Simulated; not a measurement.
Reference: SnC (F-43m), PBE with spin-orbit coupling, rigid bands (plane waves, PAW); axes and stresses refer to this cell.

```xyz
2
Lattice="0.0000 2.5170 2.5170 2.5170 0.0000 2.5170 2.5170 2.5170 0.0000" Properties=species:S:1:pos:R:3 pbc="T T T"
Sn     0.0000     0.0000     0.0000
C      1.2585     1.2585     1.2585
```

The hole conductivity mass is 0.64 mₑ and the band gap is 0.79 eV. The Seebeck coefficient, p-type 1e19 cm⁻³ is 363 μV/K.

```csv
Change,hole conductivity mass,band gap,"Seebeck coefficient, p-type 1e19 cm⁻³"
biaxial stress in (001) of -2.5 GPa (compression positive),(withheld),(withheld),271 μV/K
biaxial stress in (001) of -5 GPa (compression positive),0.30 mₑ,0.48 eV,211 μV/K
biaxial stress in (111) of -10 GPa (compression positive),0.30 mₑ,0.24 eV,238 μV/K
hydrostatic pressure of -5 GPa (compression positive),0.65 mₑ,0.56 eV,363 μV/K
hydrostatic pressure of 2.5 GPa (compression positive),0.64 mₑ,0.89 eV,363 μV/K
uniaxial stress along [111] of 7.5 GPa (compression positive),0.36 mₑ,0.73 eV,248 μV/K
```

### Question
What belongs in the gaps?

### Answer

- biaxial stress in (001) of -2.5 GPa (compression positive), hole conductivity mass: 0.45 mₑ
- biaxial stress in (001) of -2.5 GPa (compression positive), band gap: 0.65 eV

Masses are for dilute carriers at 300 K, harmonic means over directions unless an axis is named. Seebeck coefficients are for the stated density at 300 K, with one relaxation time for all states and whether or not that doping can be reached. Stresses and pressures are the targets of the relaxation.  The structure type is held under load, also where the real crystal would transform.

Computed structure with no diffraction record at hand here (it may be known, metastable or hypothetical): SnC (F-43m).
